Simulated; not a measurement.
Input and output of a self-consistent single point for the (001) slab of SiC (cut from a parent of space group no. 216; 8 atoms in the cell) (unnamed code)

Level of theory: revPBE, PAW files made with PBE (plane waves; the unnamed code).

Input:

Unnamed-code input:
```yaml
crystal:
  lattice:
    - [3.078736, 0.000000, 0.000000]
    - [-3.078736, 3.078736, 0.000000]
    - [0.000000, 0.000000, 21.619500]
  atoms:
    - { symbol: C, position: [0.000133, 0.006761, 0.475423] }
    - { symbol: C, position: [0.965878, 0.480465, 0.372796] }
    - { symbol: C, position: [0.014400, 0.009371, 0.676631] }
    - { symbol: C, position: [1.010931, 0.506647, 0.574490] }
    - { symbol: Si, position: [0.505207, 0.488606, 0.426909] }
    - { symbol: Si, position: [0.490794, -0.014683, 0.324455] }
    - { symbol: Si, position: [0.497405, 0.509115, 0.625867] }
    - { symbol: Si, position: [0.515252, 0.013719, 0.523429] }
kpoints:
  mp_grid: { grid: [15, 11, 1] }
hamiltonian:
  xc: revpbe
  pseudopotentials: { paw: { folder: ./paw }, kind: paw }
scf:
  occupations: { method: gaussian, width: 0.2 }
output:
  forces: true
  eigenvalues: true
  stress: true
```

Output (repeated stretches shortened):

```
WARN basis.ecutwfc = 420 eV, the default
WARN dft: RAYON_NUM_THREADS=1 ignored (pool sized by the plan → 1); use --threads N
Pseudopotentials: kind: paw
Pseudopotential: C, paw, valence charge 4
Pseudopotential: Si, paw, valence charge 4
Crystal: 8 atoms, lattice volume = 204.923 Å³
Basis set: ecut = 420 eV, 4009 PW (Γ), exchange–correlation on 48×60×300 points (8 copies of the dense FFT grid, shifted against one another)
Bands: 24, of which v1, the nominal top of the filled ones, is band 16 counted from 1 (15 counted from 0)
Symmetry: 1 space group operations
Space group: P1 (ITA 1), of the structure as read, at distance tolerance 5.9e-5 Å
k-points: 83 of 165 (time reversal used)
PAW frozen core: C, regenerated for the run's functional, and the local potential with it
PAW frozen core: Si, regenerated for the run's functional, and the local potential with it
Initial density: superposition of atomic densities (neutral atoms: chi_scale 0, normalization atom)
Initial wavefunctions: pseudopotential atomic-orbital guess
Eigensolver: davidson
Functional: x = revpbe(κ = 1.245, μ = 0.2195149727645171), c = pbe(β = 0.06672455060314922)
SCF iter   1: F=—  HF=-3561.798058 eV  |F-HF|=—  |Δ(HF+E_count)|=         —  Δρ=9.43e-2  dr2=5.85e1  ethr=3.10e-3  ⟨swp⟩=9.3  Hψ=14811  notcnv=0
all-band conjugate gradients solve this SCF's bands
preconditioner: auto → LDOS
SCF iter   2: F=—  HF=-3558.737640 eV  |F-HF|=—  |Δ(HF+E_count)|=    3.06e0  Δρ=7.27e-2  dr2=2.41e1  ethr=3.10e-3  ⟨swp⟩=5.7  Hψ=7871  notcnv=0  defer=190
SCF iter   3: F=—  HF=-3555.107253 eV  |F-HF|=—  |Δ(HF+E_count)|=    3.63e0  Δρ=1.13e-2  dr2=1.03e0  ethr=3.10e-3  ⟨swp⟩=4.3  Hψ=5898  notcnv=0  defer=192
SCF iter   4: F=—  HF=-3555.040775 eV  |F-HF|=—  |Δ(HF+E_count)|=   6.65e-2  Δρ=6.93e-3  dr2=4.61e-1  ethr=3.10e-3  ⟨swp⟩=3.1  Hψ=3493  notcnv=0  defer=211
SCF iter   5: F=—  HF=-3555.006440 eV  |F-HF|=—  |Δ(HF+E_count)|=   3.43e-2  Δρ=3.80e-3  dr2=1.51e-1  ethr=1.44e-3  ⟨swp⟩=2.0  Hψ=2205  notcnv=0  defer=215
SCF iter   6: F=—  HF=-3554.997154 eV  |F-HF|=—  |Δ(HF+E_count)|=   9.29e-3  Δρ=1.85e-3  dr2=3.43e-2  ethr=4.73e-4  ⟨swp⟩=1.1  Hψ=2252  notcnv=0  defer=213
SCF iter   7: F=—  HF=-3554.994574 eV  |F-HF|=—  |Δ(HF+E_count)|=   2.58e-3  Δρ=5.35e-4  dr2=1.32e-3  ethr=1.07e-4  ⟨swp⟩=2.0  Hψ=2564  notcnv=0  defer=208
SCF iter   8: F=—  HF=-3554.994609 eV  |F-HF|=—  |Δ(HF+E_count)|=   3.59e-5  Δρ=1.43e-4  dr2=7.40e-5  ethr=4.13e-6  ⟨swp⟩=2.4  Hψ=3222  notcnv=0  defer=208
SCF iter   9: F=—  HF=-3554.994624 eV  |F-HF|=—  |Δ(HF+E_count)|=   1.44e-5  Δρ=3.87e-5  dr2=9.98e-6  ethr=2.31e-7  ⟨swp⟩=2.1  Hψ=3045  notcnv=0  defer=208
SCF iter  10: F=—  HF=-3554.994626 eV  |F-HF|=—  |Δ(HF+E_count)|=   2.32e-6  Δρ=1.61e-5  dr2=1.06e-6  ethr=3.12e-8  ⟨swp⟩=2.1  Hψ=2936  notcnv=0  defer=208
SCF iter  11: F=—  HF=-3554.994626 eV  |F-HF|=—  |Δ(HF+E_count)|=   1.64e-7  Δρ=5.35e-6  dr2=1.91e-7  ethr=3.32e-9  ⟨swp⟩=2.3  Hψ=3083  notcnv=0  defer=208
SCF iter  12: F=-3554.994626 eV  HF=-3554.994626 eV  |F-HF|=1.71e-8  |Δ(HF+E_count)|=   3.67e-8  Δρ=2.06e-6  dr2=2.15e-8  ethr=3.13e-10  ⟨swp⟩=17.8  Hψ=14873  notcnv=0
SCF 1 converged in 12 iterations: F = -3554.994626 eV  dr2 = 2.15e-8
SCF converged after 12 iterations
Free energy (F): -3554.994626 eV
Harris-Foulkes:  -3554.994626 eV  (|F-HF|=1.71e-8)
Internal energy: -3554.930406 eV  (E = F + TS)
E sigma→0 (E₀):  -3554.962516 eV
Entropy (-TS):   -0.064220 eV (-8.028 meV/atom)
Fermi energy:    0.324871 eV
--- Per-component energies (eV) ---
  E_band       = -181.997133
  E_kinetic    = 516.152311
  E_local      = -12808.710033  (includes V_loc(G=0)·N_el)
  E_nonlocal   = 179.774705
  E_hartree    = 6194.766481
  E_xc         = -416.222715
  E_vxc        = -425.033277  (∫ρ·V_xc dr)
  E_paw        = -2456.813038  (= ΣΔE_a)
  E_vpaw       = -33.714777  (= ΣTr[D̂ρ^β])
  E_aug_tail   = 0.000213  (compensation charges beyond the density's cutoff)
  E_ewald      = 5236.244201
  E_core_change = -0.122531  (= ΣΔE_core)
  E_smearing   = -0.064220  (= −TS)
  E_closure    = -0.000000  (closes the sum)
  Σ components = -3554.994626   (vs F -3554.994626, Δ=0.00e0)
--- Forces (eV/Å), atoms counted from 1 ---
  atom   1  C      0.67358480    -0.94748247    -0.44643292
  atom   2  C      0.94049134     0.47273898     1.47158810
  atom   3  C     -0.03382499    -0.02041431    -1.81994910
  atom   4  C     -0.74798494     0.32294357    -0.38985537
  atom   5  Si    -1.23641453     0.90035847    -1.60681077
  atom   6  Si     0.05946973    -0.25209178    -0.96751849
  atom   7  Si     0.77170875     0.00702585     1.95135242
  atom   8  Si    -0.42701420    -0.48308917     1.80754755
  max |Σ_I F_I| component: 7.86e-5 eV/Å
--- Stress (GPa, compression-positive) ---
       -1.897116       0.015796      -0.521127
        0.015796       3.977633      -0.817845
       -0.521127      -0.817846       0.811425
  P = ⅓ Tr σ = 0.9640 GPa (9.640 kbar)
  The stress holds the Pulay correction. Without it, at fixed plane waves, as pw.x and ABINIT print it: P = 0.9141 GPa
--- Band table (eV; the first three rows and the last of 83) ---
  k-point 0: bands = ["-15.6029", "-14.1509", "-12.7419", "-10.3522", "-7.4416", "-4.9709", "-3.4946", "-3.4460", "-2.5980", "-2.3099", "-2.0338", "-1.4463", "-1.1850", "-0.4300", "0.0546", "0.1854", "1.5727", "2.1048", "3.2718", "4.2976", "4.8034", [...]
  k-point 1: bands = ["-15.4972", "-14.0504", "-12.6558", "-10.2677", "-7.4250", "-5.1227", "-4.0226", "-3.3778", "-3.1572", "-2.3797", "-1.9855", "-1.8499", "-1.1543", "-0.5767", "-0.1772", "0.3017", "1.9694", "2.1515", "3.6533", "4.7594", [...]
  k-point 2: bands = ["-15.1831", "-13.7546", "-12.4135", "-10.0338", "-7.4936", "-5.8089", "-4.9020", "-4.0765", "-3.1581", "-3.0923", "-2.3236", "-1.8045", "-1.1642", "-1.0758", "-0.2806", "0.3071", "2.2721", "2.6521", "4.2998", "5.4424", [...]
  k-point 82: bands = ["-11.6913", "-11.0747", "-10.8267", "-9.1660", "-7.7221", "-7.4328", "-6.4505", "-6.2084", "-5.1278", "-4.9869", "-4.0780", "-3.8740", "-3.5390", "-2.9356", "-0.6493", "-0.3605", "-0.0303", "0.6221", "2.6411", "3.5139", [...]
```

The run converged in 12 iterations.

The starting cell comes from a database of computed structures (which also holds hypothetical and non-ambient phases and stackings), without a prior relaxation at this level. The slab is cut from that crystal, and its faces are unrelaxed. Its atoms were displaced at random. Spin polarisation is off, though cut faces can carry moments; the slab shows no gap. The two faces of this cut differ, and no dipole correction was used. Forces in this geometry exceed 1 eV/Å.

Cost on one core of a shared machine: roughly 50 s.
